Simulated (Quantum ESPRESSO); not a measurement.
Output of a Quantum ESPRESSO run (abridged):

```
     file Nb.pbe-spn-rrkjus_psl.1.0.0.UPF: wavefunction(s)  4S 4P renormalized
     G-vector sticks info
     --------------------
     sticks:   dense  smooth     PW     G-vecs:    dense   smooth      PW
     Sum        1069     547    163                23289     8291    1459

     bravais-lattice index     =            2
     lattice parameter (alat)  =       8.4217  a.u.
     unit-cell volume          =     149.3292 (a.u.)^3
     number of atoms/cell      =            2
     number of atomic types    =            2
     number of electrons       =        17.00
     number of Kohn-Sham states=           13
     kinetic-energy cutoff     =      55.0000  Ry
     charge density cutoff     =     440.0000  Ry
     scf convergence threshold =      1.0E-10
     mixing beta               =       0.5000
     number of iterations used =            8  plain     mixing
     Exchange-correlation= PBE
                           (   1   4   3   4   0   0   0)

     crystal axes: (cart. coord. in units of alat)
               a(1) = (  -0.500000   0.000000   0.500000 )
               a(2) = (   0.000000   0.500000   0.500000 )
               a(3) = (  -0.500000   0.500000   0.000000 )

     reciprocal axes: (cart. coord. in units 2 pi/alat)
               b(1) = ( -1.000000 -1.000000  1.000000 )
               b(2) = (  1.000000  1.000000  1.000000 )
               b(3) = ( -1.000000  1.000000 -1.000000 )

     ./Nb.pbe-spn-rrkjus_psl.1.0.0.UPF
     Pseudo is Ultrasoft + core correction, Zval = 13.0
     Using radial grid of 1227 points,  6 beta functions with:
     Q(r) pseudized with 0 coefficients

     ./C.pbe-n-rrkjus_psl.1.0.0.UPF
     Pseudo is Ultrasoft + core correction, Zval =  4.0
     Using radial grid of 1073 points,  4 beta functions with:
     Q(r) pseudized with 0 coefficients

     atomic species   valence    mass     pseudopotential
     Nb               13.00    92.90640     Nb( 1.00)
     C                 4.00    12.01100     C ( 1.00)

     48 Sym. Ops., with inversion, found

   Cartesian axes

     site n.     atom                  positions (alat units)
         1        Nb     tau(   1) = (   0.0000000   0.0000000   0.0000000  )
         2        C      tau(   2) = (  -0.5000000   0.5000000   0.5000000  )

     number of k points=    56  Fermi-Dirac smearing, width (Ry)=  0.0073
                       cart. coord. in units 2pi/alat
        k(    1) = (   0.0000000   0.0000000   0.0000000), wk =   0.0015026
        k(    2) = (  -0.0909091   0.0909091  -0.0909091), wk =   0.0120210
        k(    3) = (  -0.1818182   0.1818182  -0.1818182), wk =   0.0120210
   [... 53 lines left out ...]

     Dense  grid:    23289 G-vectors     FFT dimensions: (  40,  40,  40)

     Smooth grid:     8291 G-vectors     FFT dimensions: (  30,  30,  30)

     Initial potential from superposition of free atoms

     starting charge      16.9987, renormalised to      17.0000

     Self-consistent Calculation

     iteration #  1     ecut=    55.00 Ry     beta= 0.50
     Davidson diagonalization with overlap
     ethr =  1.00E-02,  avg # of iterations =  2.1

     total energy              =    -130.30696389 Ry
     estimated scf accuracy    <       0.58982728 Ry

     iteration #  2     ecut=    55.00 Ry     beta= 0.50
     Davidson diagonalization with overlap
     ethr =  3.47E-03,  avg # of iterations =  2.0

     total energy              =    -130.46840579 Ry
     estimated scf accuracy    <       0.39033474 Ry

     iteration #  3     ecut=    55.00 Ry     beta= 0.50
     Davidson diagonalization with overlap
     ethr =  2.30E-03,  avg # of iterations =  1.8

     total energy              =    -130.53907812 Ry
     estimated scf accuracy    <       0.00268796 Ry

   [... 7 blocks of this kind left out ...]

     iteration # 11     ecut=    55.00 Ry     beta= 0.50
     Davidson diagonalization with overlap
     ethr =  7.99E-12,  avg # of iterations =  2.1

     total energy              =    -130.53947068 Ry
     estimated scf accuracy    <          4.2E-10 Ry

     iteration # 12     ecut=    55.00 Ry     beta= 0.50
     Davidson diagonalization with overlap
     ethr =  2.47E-12,  avg # of iterations =  1.0

     End of self-consistent calculation

          k = 0.0000 0.0000 0.0000 (   965 PWs)   bands (ev):

   -36.5754 -12.3033 -12.3033 -12.3033   5.6601  17.8184  17.8184  17.8184
    18.9236  18.9236  18.9236  19.5066  19.5066

          k =-0.0909 0.0909-0.0909 (  1001 PWs)   bands (ev):

   -36.5680 -12.3770 -12.3103 -12.3103   5.8706  16.9702  17.3248  17.3248
    18.3012  18.3012  19.3749  21.0399  21.0399

   [... 54 blocks of this kind left out ...]

     the Fermi energy is    19.2111 ev

!    total energy              =    -130.53947068 Ry
     estimated scf accuracy    <          7.6E-11 Ry
     smearing contrib. (-TS)   =      -0.00176615 Ry
     internal energy E=F+TS    =    -130.53770452 Ry

     The total energy is F=E-TS. E is the sum of the following terms:
     one-electron contribution =      -7.76658615 Ry
     hartree contribution      =      14.64303544 Ry
     xc contribution           =     -23.24150944 Ry
     ewald contribution        =    -114.17264437 Ry

     convergence has been achieved in  12 iterations

     Forces acting on atoms (cartesian axes, Ry/au):

     atom    1 type  1   force =    -0.00000000   -0.00000000   -0.00000000
     atom    2 type  2   force =     0.00000000    0.00000000    0.00000000

     Total force =     0.000000     Total SCF correction =     0.000000

          total   stress  (Ry/bohr**3)                   (kbar)     P=       54.78
   0.00037240  -0.00000000  -0.00000000           54.78       -0.00       -0.00
  -0.00000000   0.00037240   0.00000000           -0.00       54.78        0.00
  -0.00000000   0.00000000   0.00037240           -0.00        0.00       54.78

   JOB DONE.
```

Task: Reconstruct the input of this run.

Result: Other spellings and defaults could give the same log, and not every line can be read from it. The input that was run (DFT, PBE, plane waves, PSlibrary ultrasoft (PBE) pseudopotentials):

```fortran
&control
  calculation = 'scf'
  prefix = 'NbC'
  outdir = './work'
  pseudo_dir = './'
  tprnfor = .true.
  tstress = .true.
/
&system
  ibrav = 2
  A = 4.45659000
  nat = 2
  ntyp = 2
  ecutwfc = 55
  ecutrho = 440
  occupations = 'smearing'
  smearing = 'fd'
  degauss = 0.0073499
/
&electrons
  conv_thr = 1.0d-10
  mixing_beta = 0.5
/
ATOMIC_SPECIES
Nb    92.9064  Nb.pbe-spn-rrkjus_psl.1.0.0.UPF
C     12.0110  C.pbe-n-rrkjus_psl.1.0.0.UPF
ATOMIC_POSITIONS crystal
Nb    0.00000000    0.00000000    0.00000000
C     0.50000000    0.50000000    0.50000000
K_POINTS automatic
11 11 11  0 0 0
```

The starting cell has typed, rounded lattice constants, without a prior relaxation at this level. Its lattice was rescaled by up to half a per cent. Spin polarisation is off. With a pressure of about 5 GPa the cell is away from its equilibrium volume at this level.
